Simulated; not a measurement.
System: zinc-blende KBr (model structure). Method: PBE-D3(BJ) (PAW).

Run with plane-wave cutoff 500 eV, 8×8×8 k mesh, gaussian smearing 0.02 eV, scalar-relativistic PAW data made under PBE.

Cell (relaxed at this level):

```xyz
2
Lattice="0.0000 3.6574 3.6574 3.6574 0.0000 3.6574 3.6574 3.6574 0.0000" Properties=species:S:1:pos:R:3 pbc="T T T"
K      0.0000     0.0000     0.0000
Br     1.8287     1.8287     1.8287
```

Give the computed band gap.


band gap: 4.33 eV (on the SCF k mesh)

Note: the relaxation could raise the start's symmetry but not lower it, so the cell can be a saddle point.

Spin–orbit coupling is not included.

Static lattice: no zero-point or thermal effects.

The result took about 18 core-seconds (a rough figure).

A model structure was made by putting elements into a prototype or built by hand; it is no filed structure, need not be a known phase, and can be a saddle point held by its symmetry.
